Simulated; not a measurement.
# What uniaxial strain ε_xx = −2.24 % does to C

Start from C in the diamond structure (space group Fd-3m, No. 227; a = 3.572 Å). Axes: x, y, z lie along the cube axes.

One thing is altered: the cell is compressed by 2.24 % along x with no lateral relaxation; the atoms relax in the strained cell.

Level of theory: PBE (PAW; 420 eV plane waves; no spin-orbit coupling), earlier PAW set. Γ-centred 16×16×16 mesh, Fermi–Dirac width 0.05 eV.

Volume per atom: 5.57 Å³ (base 5.70 Å³)
Space group: I4_1/amd (No. 141) (base Fd-3m (No. 227))
Shortest interatomic distance: 1.535 Å (base 1.547 Å)
Energy relative to the base (free energy F): +9.6 meV/atom
Band gap: 3.59 eV (base 4.13 eV)
Gap character: indirect, Γ → k = (0, 3/8, 3/8) in the run's primitive reciprocal basis
Smallest direct gap: 5.23 eV (base 5.58 eV)
Electron mass: 1.5 mₑ along k, 0.29 mₑ across (off the special points) (base 1.7 mₑ along k, 0.29 mₑ across (off the special points))
Hole mass: 0.54 mₑ along x, 0.27 mₑ across (at Γ)
Valence-band top at Γ (three highest levels, from the VBM): 0.00, -0.34, -0.34 eV (base 0.00, 0.00, 0.00 eV)
Stress (xx, yy, zz, yz, xz, xy; compression positive): (24.23, 3.24, 3.24, 0.00, 0.00, 0.00) GPa

Cost of the whole job for the changed cell (relaxation, final SCF and bands): very roughly 17 core-seconds.

Masses are band curvatures over ±0.01 Å⁻¹ around the edge. Along k means along the line from Γ to the band edge. No phonon test of stability was made. k-point labels follow each cell's own Brillouin zone.
